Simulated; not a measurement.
Consider AgI in the zinc blende structure (space group F-43m, No. 216; a = 6.628 Å).

Calculations: PBE (PAW, no SOC).

One change was made to it. Results:

The gap character remains direct at Γ; the band gap rises by 0.054 eV (1.34 eV → 1.40 eV); the lattice parameter a decreases by 97.9 pm to 564.9 pm; the electron mass becomes 0.14 mₑ (at Γ) (base: 0.18 mₑ (at Γ)).

Q: Which change produced these results?
A. pressure 45 GPa
B. pressure 18 GPa
C. pressure −1 GPa
D. pressure −2 GPa

A: A, pressure 45 GPa. For comparison, the lattice parameter a in the other runs: pressure 18 GPa gives 598.7 pm; pressure −2 GPa gives 685.4 pm; pressure −1 GPa gives 672.3 pm.

With I present, leaving out spin-orbit coupling can change the band edges. Load acts through the strain it causes; cell and atoms are relaxed under it. Masses are band curvatures over ±0.01 Å⁻¹ around the edge. Stability against distortions was not tested. Real AgI turns to denser phases, rock salt among them, already below 1 GPa; those were not computed, so the compressed zinc blende cells here are hypothetical, far past the real transition.
